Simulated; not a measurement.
**HgSe under a change: pressure 2.1 GPa**

The parent structure is HgSe in the zinc blende structure (space group F-43m, No. 216; a = 6.183 Å).

Now apply this change: cell and atoms relaxed at a pressure of 2.1 GPa.

Method: Kohn–Sham DFT with the r2SCAN functional, run with PAW and 500 eV plane waves, no spin-orbit coupling. Settings: 9×9×9 k-points, 0.05 eV Fermi–Dirac smearing.

| quantity | base | changed | shift |
|---|---|---|---|
| volume per atom | 29.55 Å³ | 28.45 Å³ | -1.10 Å³ |
| density | 7.85 g/cm³ | 8.16 g/cm³ | +0.31 g/cm³ |
| shortest interatomic distance | 2.678 Å | 2.644 Å | -0.034 Å |
| enthalpy H = E + PV relative to the base's energy | – | +0.38 eV/atom | – |
| band gap | zero | zero | – |

Final structure:

```
HgSe
1.0
    0.00000     3.05272     3.05272
    3.05272     0.00000     3.05272
    3.05272     3.05272     0.00000
Se Hg
1 1
Direct
  0.25000   0.25000   0.25000
  0.00000   0.00000   0.00000
```

Cost of the whole job for the changed cell (relaxation, final SCF and bands): roughly 50 core-seconds.

With Hg present, leaving out spin-orbit coupling can change the band edges. Load acts through the strain it causes; cell and atoms are relaxed under it. No phonon test of stability was made. Tetrahedral semiconductors of this kind turn to denser phases somewhere between about 1 and 50 GPa; those were not computed, so compressed cells here can lie past the real transition. The final runs are not spin-polarised. The zero or small gap of HgSe can change with the level of theory.
